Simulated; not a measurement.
## Mo: element substitutions

Take Mo in the bcc (W type) structure (space group Im-3m, No. 229) as the base.

```xyz
1
Lattice="-1.5753 1.5753 1.5753 1.5753 -1.5753 1.5753 1.5753 1.5753 -1.5753" Properties=species:S:1:pos:R:3 pbc="T T T"
Mo     0.0000     0.0000     0.0000
```

Each row replaces one element on all its sites; cell and atoms are relaxed.

Method: plane-wave PAW DFT at the r2SCAN level (unnamed code 500 eV), without spin-orbit coupling.

```csv
case,shortest interatomic distance,density
base,2.729 Å,10.19 g/cm³
Mo → C,2.067 Å,2.94 g/cm³
Mo → Pb,3.431 Å,11.06 g/cm³
Mo → Zr,3.101 Å,6.60 g/cm³
```

No phonon test of stability was made. As relaxed here, C is a hypothetical phase, not in the database extracts checked. For Pb in this form, whether it has been made was not checked. The final runs are not spin-polarised. This is not the structure that Pb has at room temperature and ambient pressure. This is not the structure that Zr has at room temperature and ambient pressure.
